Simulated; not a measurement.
A geometry from early in the relaxation of Si on the 1x1 (111) surface of fcc Ag, one in a 1x1 cell, started at the site 'hollow Ag-Ag-Ag over Ag at depth 4.7 Å'.

```yaml
crystal:
  lattice:
    - [2.93338, 0.00000, 0.00000]
    - [-1.46669, 2.54038, 0.00000]
    - [0.00000, 0.00000, 26.50000]
  atoms:
    - { symbol: Ag, position: [0.33333, 0.66667, 0.36572] }
    - { symbol: Ag, position: [0.66667, 0.33333, 0.45551] }
    - { symbol: Ag, position: [0.00000, 0.00000, 0.54527] }
    - { symbol: Ag, position: [0.33333, 0.66667, 0.63699] }
    - { symbol: Si, position: [0.66667, 0.33333, 0.71768] }
```

Set-up: 5 atoms, 7.1 Å thick at the start under the adsorbate (thin: gaps and levels are the slab's own); mesh 12x12x1; 0.1 eV smearing; dipole correction on; one frame; symmetry of the start imposed; spin-polarised, no spin-orbit, no U, no dispersion correction.

Task: Which of the free atoms feel forces over three tenths of the largest with PBE, and what are they? Held atoms (counted from 1): 1, 2.

Result: 

| atom | Fx (eV/Å) | Fy | Fz |
|---|---|---|---|
| Ag4 | 0.00 | 0.00 | -0.25 |
| Si5 | 0.00 | 0.00 | 0.19 |
